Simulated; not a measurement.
Start from Na2S in the anti-fluorite structure (space group Fm-3m, No. 225; a = 6.5679 Å). Axes: x, y, z lie along the cube axes.

Perturbation: tensile biaxial strain of 1.50 % in the plane normal to [001], as in epitaxy on a mismatched substrate; the out-of-plane cell vector and the atoms relax.

Method: DFT with PBE, PAW potentials and a 420 eV plane-wave cutoff, no SOC.

Question: Give the band edges at the high-symmetry points of the new zone, measured from its valence-band maximum.

Answer: 
```tsv
point	valence edge (eV)	conduction edge (eV)
Γ	0.00	2.35
X	-0.45	3.80
P	-0.58	4.79
N	-0.13	4.62
M	-0.51	3.80
S	-0.42	4.41
S₀	-0.42	4.41
R	-0.59	4.71
G	-0.59	4.71
```

The gap is 2.35 eV, direct at Γ.

Stability against distortions was not tested. k-point labels follow each cell's own Brillouin zone.
